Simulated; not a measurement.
Cell and atoms of amorphous IGZO (In$_{12}$Ga$_{6}$Zn$_{6}$O$_{33}$):

```yaml
crystal:
  lattice:
    - [9.40216, 0.00000, 0.00000]
    - [0.00000, 9.40216, 0.00000]
    - [0.00000, 0.00000, 9.40216]
  atoms:
    - { symbol: In, position: [0.57461, 0.96900, 0.75373] }
    - { symbol: In, position: [0.86323, 0.17353, 0.61617] }
    - { symbol: In, position: [0.47865, 0.60388, 0.88633] }
    - { symbol: In, position: [0.98770, 0.26568, 0.08834] }
    - { symbol: In, position: [0.83904, 0.58944, 0.28183] }
    - { symbol: In, position: [0.20624, 0.09411, 0.61777] }
    - { symbol: In, position: [0.32483, 0.74526, 0.60273] }
    - { symbol: In, position: [0.47905, 0.74889, 0.24055] }
    - { symbol: In, position: [0.82797, 0.47862, 0.84661] }
    - { symbol: In, position: [0.28630, 0.95188, 0.04144] }
    - { symbol: In, position: [0.67597, 0.07396, 0.05268] }
    - { symbol: In, position: [0.54425, 0.08489, 0.39279] }
    - { symbol: Ga, position: [0.49998, 0.30035, 0.68451] }
    - { symbol: Ga, position: [0.99576, 0.66329, 0.58337] }
    - { symbol: Ga, position: [0.94903, 0.89172, 0.84497] }
    - { symbol: Ga, position: [0.62614, 0.40988, 0.09002] }
    - { symbol: Ga, position: [0.34665, 0.28402, 0.12667] }
    - { symbol: Ga, position: [0.11401, 0.37530, 0.39782] }
    - { symbol: Zn, position: [0.45715, 0.44738, 0.38243] }
    - { symbol: Zn, position: [0.63502, 0.62823, 0.58338] }
    - { symbol: Zn, position: [0.12755, 0.64556, 0.92978] }
    - { symbol: Zn, position: [0.14975, 0.41561, 0.73909] }
    - { symbol: Zn, position: [0.83717, 0.95012, 0.30843] }
    - { symbol: Zn, position: [0.12865, 0.83544, 0.32155] }
    - { symbol: O, position: [0.76911, 0.29974, 0.00410] }
    - { symbol: O, position: [0.01592, 0.04420, 0.73198] }
    - { symbol: O, position: [0.10472, 0.84809, 0.96246] }
    - { symbol: O, position: [0.12920, 0.52081, 0.53283] }
    - { symbol: O, position: [0.47403, 0.02745, 0.94672] }
    - { symbol: O, position: [0.04706, 0.45120, 0.94391] }
    - { symbol: O, position: [0.62229, 0.92057, 0.24691] }
    - { symbol: O, position: [0.76288, 0.93788, 0.88459] }
    - { symbol: O, position: [0.37986, 0.72756, 0.04606] }
    - { symbol: O, position: [0.44498, 0.40630, 0.00550] }
    - { symbol: O, position: [0.58937, 0.47482, 0.72167] }
    - { symbol: O, position: [0.81756, 0.64169, 0.49785] }
    - { symbol: O, position: [0.94744, 0.77927, 0.25765] }
    - { symbol: O, position: [0.53071, 0.21307, 0.19221] }
    - { symbol: O, position: [0.30361, 0.27042, 0.72188] }
    - { symbol: O, position: [0.87921, 0.07988, 0.15199] }
    - { symbol: O, position: [0.27242, 0.60572, 0.77705] }
    - { symbol: O, position: [0.94388, 0.69523, 0.77306] }
    - { symbol: O, position: [0.45609, 0.65026, 0.44485] }
    - { symbol: O, position: [0.64869, 0.17486, 0.72822] }
    - { symbol: O, position: [0.62406, 0.52581, 0.25682] }
    - { symbol: O, position: [0.96525, 0.40802, 0.26681] }
    - { symbol: O, position: [0.75401, 0.04044, 0.47692] }
    - { symbol: O, position: [0.07168, 0.19627, 0.47321] }
    - { symbol: O, position: [0.30499, 0.90876, 0.26610] }
    - { symbol: O, position: [0.53018, 0.75743, 0.71581] }
    - { symbol: O, position: [0.69215, 0.58153, 0.98753] }
    - { symbol: O, position: [0.92850, 0.37212, 0.68446] }
    - { symbol: O, position: [0.39770, 0.98048, 0.57750] }
    - { symbol: O, position: [0.28020, 0.38968, 0.28490] }
    - { symbol: O, position: [0.12299, 0.81663, 0.53356] }
    - { symbol: O, position: [0.19808, 0.16823, 0.07276] }
    - { symbol: O, position: [0.50228, 0.28086, 0.48662] }
```

Methods: PBE, scalar-relativistic without spin-orbit coupling; r2SCAN, scalar-relativistic without spin-orbit coupling; HSE06, scalar-relativistic without spin-orbit coupling; PBE0, scalar-relativistic without spin-orbit coupling. Neutral PBE cell, which sets geometry, pressure and energy: sampling: a 2×2×2 Γ-centred mesh; Fermi-Dirac width 0.02 eV; no spin polarisation. Exact exchange is cut at the faces of this 9 Å cell, which leaves hybrid gaps a finite-size error.

A CHGNet melt-quench gave the starting glass, which DFT then relaxed. O atoms were pushed apart under 1.9 Å during the dynamics, to hinder bonds among them. The hot cell started wider than the set density and was brought back towards it in steps. It is the lowest in DFT energy of 2 quenches. It is a model cell: composition and starting density were chosen by hand, and all elements were melted together. No dispersion term was used. A short ab initio anneal came between quench and relaxation. Its density started from a set value of 5.43 and ended at 5.43 g/cm³. The simulated quench (nominally 340 K/ps over its main leg) is rapid and tends to freeze in more defects than a deposited or slowly cooled glass has. One small periodic cell is one sample of the glass; other quenches scatter about these values. The volume was held where the preparation left it.

### Question
Give the pressure, the energy against reference phases and the spacing of the highest filled and lowest empty levels.

### Answer

```yaml
Pressure on a 2×2×2 Γ-centred mesh: -1.74 GPa
Largest force and stress component on that mesh (the relaxation ran on the zone centre alone): 0.09 eV/Å and 5.2 GPa
Energy relative to bixbyite In2O3 + spinel ZnGa2O4 + wurtzite ZnO (lowest mix at this level among the phases computed, not always the ambient ones): 0.180 eV/atom
Level gap on a 2×2×2 Γ-centred mesh (PBE): 0.70 eV
Level gap at the zone centre (PBE): 0.69 eV
Level gap at the zone centre (r2SCAN): 1.12 eV
Level gap at the zone centre (HSE06): 2.19 eV
Level gap at the zone centre (PBE0): 2.93 eV
Distance between the nearest levels spread over more than a fifth of the atoms or a third of the atoms of their main element (six at least) (PBE, zone centre): 0.75 eV
```

### Question
At PBE and the zone centre, how localised are the states just below and above the Fermi level (participation number: the atoms over which a state spreads)?

### Answer
The highest filled state is spread over 2.5 atoms' worth, largest on O40, with weights by element (charge in smoothed Voronoi cells) O 0.92, Zn 0.05, In 0.03. The lowest empty state is spread over 51.1 atoms' worth, largest on In5, with weights by element (charge in smoothed Voronoi cells) O 0.53, In 0.29, Zn 0.10.

At PBE the levels at the filled edge of the gap are localised (band-tail or defect states).

Bonds are counted up to In-In 3.12 Å, In-Ga 2.90 Å, In-Zn 2.90 Å, In-O 2.66 Å, Ga-Ga 2.68 Å, Ga-Zn 2.68 Å, Ga-O 2.44 Å, Zn-Zn 2.68 Å, Zn-O 2.48 Å, O-O 1.58 Å. Two cations that share two anions don't count as bonded, nor two that share one unless they lie closer than In-In 3.04 Å, In-Ga 2.82 Å, In-Zn 2.82 Å, Ga-Ga 2.61 Å, Ga-Zn 2.61 Å, Zn-Zn 2.61 Å.
